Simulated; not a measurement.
## HfN, response to strain

Base system: HfN in the rock salt structure (space group Fm-3m, No. 225; a = 4.548 Å; relaxed with 0.1 eV smearing). Axes: x, y, z lie along the cube axes.

Strains are applied to the cell and any free atomic positions relax; under biaxial strain the out-of-plane vector relaxes too.

Level of theory: Kohn–Sham DFT with the PBE functional, run with PAW and 420 eV plane waves, no SOC.

Candidates:
(a) biaxial strain −1.00 %, plane normal [001], relaxed out of plane
(b) biaxial strain +0.50 %, plane normal [001], relaxed out of plane
(c) biaxial strain −0.50 %, plane normal [001], relaxed out of plane

Notes on the quantities. in-plane stress: mean in-plane stress (compression positive).

Order them by in-plane stress, highest first.

(a) biaxial strain −1.00 %, plane normal [001], relaxed out of plane (+6.8 GPa), (c) biaxial strain −0.50 %, plane normal [001], relaxed out of plane (+3.3 GPa), (b) biaxial strain +0.50 %, plane normal [001], relaxed out of plane (-3.1 GPa)

Stability against distortions was not tested. All final runs are without spin polarisation. An odd electron count without spin: HfN.
